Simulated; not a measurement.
Consider Pd in the fcc (Cu type) structure (space group Fm-3m, No. 225; a = 3.945 Å; relaxed with 0.1 eV smearing). Axes: x, y, z lie along the cube axes.

Method: PBE, no spin-orbit coupling, earlier PAW set.

Before the change:

```
Quantity                        Result
-----------------------------  -------
Shortest interatomic distance  2.790 Å
```

Now apply this change: uniaxial stress, 5 GPa compression along x, with the cell and atoms free to relax against it.

Problem. How does this affect the energy relative to the base?

Solution. The energy grows by 59 meV/atom.

Problem. How does this affect the strain response?

Solution. The strain response (xx, yy, zz) amounts to (−30.39, +20.05, +20.05) %.

Problem. Estimate the effect on the shortest interatomic distance.

Solution. The shortest interatomic distance falls by 0.0523 Å (2.790 Å → 2.737 Å).

Beyond what the load breaks, stability against distortions was not tested. All final runs are without spin polarisation. Under uniaxial stress, 5 GPa compression along x the cell changed shape so far that it is another structure.
